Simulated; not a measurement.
Input and output of a self-consistent single point for CdI2 (P-3m1, 18 atoms in the cell) (unnamed code).

Method of the run: PBE, PAW files (plane waves; the unnamed code).

```
CELL_PARAMETERS angstrom
      4.19489     0.00000     0.00000
     -2.09745     3.63288     0.00000
      0.00000     0.00000    42.41606
ATOMIC_POSITIONS crystal
  Cd 0.33333 0.66667 0.25000
  Cd 0.66667 0.33333 0.75000
  Cd 0.00000 0.00000 0.41670
  Cd 0.00000 0.00000 0.58330
  Cd 0.00000 0.00000 0.08340
  Cd 0.00000 0.00000 0.91660
  I  0.66667 0.33333 0.37710
  I  0.33333 0.66667 0.62290
  I  0.33333 0.66667 0.12310
  I  0.66667 0.33333 0.87690
  I  0.33333 0.66667 0.95640
  I  0.66667 0.33333 0.04360
  I  0.66667 0.33333 0.54370
  I  0.33333 0.66667 0.45630
  I  0.33333 0.66667 0.78970
  I  0.66667 0.33333 0.21030
  I  0.00000 0.00000 0.71040
  I  0.00000 0.00000 0.28960
```

Reference input (self-consistent single point, DFT, PBE, plane waves, PAW files): basis.ecutwfc = 420 eV; kpoints.mp_grid.grid = 6 6 1; hamiltonian.xc = pbe; hamiltonian.pseudopotentials = {kind: paw} (the program's default PAW files); scf.occupations.method = fixed. This run's input differs from it in these lines:

Unnamed-code input:
```diff
@@ -28,3 +28,3 @@
   mp_grid:
-    grid: [6, 6, 1]
+    grid: [4, 4, 1]
 hamiltonian:
```

The program printed (abridged):

```
SCF iter   1: F=—  HF=-139708.775786 eV  |F-HF|=—  |Δ(HF+E_count)|=         —  Δρ=6.15e-2  dr2=5.33e1  ethr=3.10e-3  ⟨swp⟩=4.2  Hψ=2466  notcnv=0  defer=116
all-band conjugate gradients solve this SCF's bands
preconditioner: auto → Resta (q_TF=auto, 2.432 Å⁻¹)
SCF iter   2: F=—  HF=-139693.414746 eV  |F-HF|=—  |Δ(HF+E_count)|=    1.54e1  Δρ=1.26e-2  dr2=1.24e0  ethr=3.10e-3  ⟨swp⟩=3.0  Hψ=1607  notcnv=0  defer=110
   [... lines left out ...]
SCF iter   7: F=—  HF=-139693.246075 eV  |F-HF|=—  |Δ(HF+E_count)|=   2.66e-4  Δρ=4.00e-5  dr2=7.16e-5  ethr=4.24e-8  ⟨swp⟩=2.0  Hψ=986  notcnv=0  defer=124
SCF iter   8: F=—  HF=-139693.245666 eV  |F-HF|=—  |Δ(HF+E_count)|=   4.09e-4  Δρ=1.46e-5  dr2=2.48e-6  ethr=2.21e-8  ⟨swp⟩=2.0  Hψ=803  notcnv=0  defer=123
SCF iter   9: F=—  HF=-139693.245673 eV  |F-HF|=—  |Δ(HF+E_count)|=   7.03e-6  Δρ=4.37e-6  dr2=1.86e-7  ethr=7.67e-10  ⟨swp⟩=2.2  Hψ=987  notcnv=0  defer=123
SCF iter  10: F=-139693.245674 eV  HF=-139693.245674 eV  |F-HF|=2.43e-8  |Δ(HF+E_count)|=   7.98e-7  Δρ=2.48e-6  dr2=7.72e-8  ethr=3.09e-11  ⟨swp⟩=17.5  Hψ=5147  notcnv=0
SCF 1 converged in 10 iterations: F = -139693.245674 eV  dr2 = 7.72e-8
Free energy (F): -139693.245674 eV
Internal energy: -139693.245674 eV  (E = F + TS)
E sigma→0 (E₀):  -139693.245674 eV
Fermi energy:    6.247637 eV
--- Forces (eV/Å), atoms counted from 1 ---
  atom   1  Cd     0.00000000     0.00000000    -0.01412682
  atom   2  Cd     0.00000000    -0.00000000     0.01412682
  atom   3  Cd    -0.00000000    -0.00000000    -0.00000646
  atom   4  Cd     0.00000000     0.00000000     0.00000646
  atom   5  Cd    -0.00000000     0.00000000    -0.01445204
  atom   6  Cd     0.00000000    -0.00000000     0.01445204
  atom   7  I      0.00000000     0.00000000    -0.46275848
  atom   8  I     -0.00000000    -0.00000000     0.46275848
  atom   9  I      0.00000000    -0.00000000     0.43250482
   [... lines left out ...]
  atom  18  I      0.00000000     0.00000000     0.45826140
--- Stress (GPa, compression-positive) ---
        3.398608      -0.000000       0.000000
       -0.000000       3.398608       0.000000
        0.000000       0.000000       2.855138
  P = ⅓ Tr σ = 3.2175 GPa (32.175 kbar)
  The stress holds the Pulay correction. Without it, at fixed plane waves, as pw.x and ABINIT print it: P = 3.1988 GPa
```

The run converged in 10 iterations. Against the reference run the free energy rises by 9.1 meV/atom, the pressure goes from 3.07 to 3.22 GPa, the largest force hardly changes (0.464 to 0.463 eV/Å) and the gap on the mesh hardly changes (2.383 to 2.379 eV).

The starting cell comes from a database of computed structures (which also holds hypothetical and non-ambient phases and stackings), without a prior relaxation at this level. Its lattice was rescaled by a random factor within 2.5 % of one. Spin-orbit coupling is off. The unnamed code's pressure includes its estimate of the finite-basis (Pulay) stress.
